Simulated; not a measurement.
This concerns the formation energy of TiOs (CsCl type, Pm-3m) from the elements. Reaction: Ti (hcp) + Os (hcp) → TiOs (CsCl type). Negative: the products are lower in energy. The value is per atom of the solid.

TiOs (CsCl type, Pm-3m), 2 atoms in the cell; spin state with PBE: run without spin, k-point mesh 16×16×16 on the run's own vectors.
```xyz
2
Lattice="3.0946 0.0000 0.0000 0.0000 3.0946 0.0000 0.0000 0.0000 3.0946" Properties=species:S:1:pos:R:3 pbc="T T T"
Ti     1.5473     1.5473     1.5473
Os     0.0000     0.0000     0.0000
```

Ti (hcp, P6₃/mmc), 2 atoms in the cell; spin state with PBE: run without spin, k-point mesh 24×24×14 on the run's own vectors. Conventional cell: a = 2.940 Å, b = 2.940 Å, c = 4.654 Å, α = 90.00°, β = 90.00°, γ = 120.00°.

Os (hcp, P6₃/mmc), 2 atoms in the cell; spin state with PBE: run without spin, k-point mesh 30×30×14 on the run's own vectors. Conventional cell: a = 2.7545 Å, b = 2.7545 Å, c = 4.3470 Å, α = 90.00°, β = 90.00°, γ = 120.00°.

Plane-wave PAW calculations with the program, its PAW set soft_1, cutoff 420 eV, 500 eV for r2SCAN. The structures are at rest with PBE; other levels are single points on them. Neutral cells; Fermi-Dirac smearing of at most 0.10 eV in the solids, energies taken to zero width. The lattices are those relaxed with PBE, so at other levels the solids can be strained, which adds to the spread. A dispersion term (D3(BJ), or D4 for r2SCAN) was computed beside these levels and is taken off wherever the name lacks it. Space groups of crystals are read within 0.01 Å. No zero-point or thermal terms. Spin-orbit coupling is left out.

Question: What value does PBE give?

Answer: -0.70 eV/atom, for Ti (hcp) + Os (hcp) → TiOs (CsCl type).

Question: How does the value move with the functional?

Answer: 
| Method | value (eV/atom) | less PBE |
|---|---|---|
| r2SCAN | -0.82 | -0.12 |

The levels shown span 0.12 eV/atom, from r2SCAN (-0.82) to PBE (-0.70).
